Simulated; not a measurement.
# Effective masses and thermopower of GaP under load (space group Imm2)

Given:

```xyz
2
Lattice="-0.0286 2.7241 2.7732 2.7241 -0.0286 2.7732 2.6955 2.6955 0.0000" Properties=species:S:1:pos:R:3 pbc="T T T"
Ga     0.0000     0.0000    -0.0075
P      1.3478     1.3478     1.3941
```

Level of theory: r2SCAN with spin-orbit coupling, rigid bands (plane waves, PAW). Condition of this run: biaxial stress in (110) of -2.8 GPa (compression positive) (the target of the relaxation). How the cell was made: cell and atoms relaxed with PBEsol, then loaded as said.

```json
{
  "band_gap": "1.69 eV",
  "electron conductivity mass (300 K, dilute)": "0.39 (x), 0.39 (y), 0.25 (z) mₑ",
  "hole conductivity mass (300 K, dilute)": "0.27 (x), 0.27 (y), 0.46 (z) mₑ",
  "effective density of states N_c (300 K)": "2.6e19 cm⁻³",
  "effective density of states N_v (300 K)": "9.4e18 cm⁻³",
  "density_of_states_mass_electrons": "1.03 mₑ",
  "density_of_states_mass_holes": "0.52 mₑ",
  "Seebeck coefficient, n-type 1e19 cm⁻³, 300 K": "-313 μV/K",
  "Seebeck coefficient, p-type 1e19 cm⁻³, 300 K": "231 μV/K",
  "best p-type power factor at 300 K for τ = 10 fs (best axis; densities from 1e16 to 1e21 cm⁻³ tried, whether or not they can be reached)": "13.0 μW/(cm·K²) at 3e20 cm⁻³"
}
```

Rigid bands; masses and Seebeck coefficients take one relaxation time τ for all states and one kind of carrier; polarons and phonon drag are left out. The masses are given along the Cartesian axes x, y and z, and x and y aren't principal axes here: for holes the xy term of the conductivity tensor is nearly as large as the xx term, so holes are far lighter along [110] than along [1-10]. Geometry: cell and atoms relaxed with PBEsol.
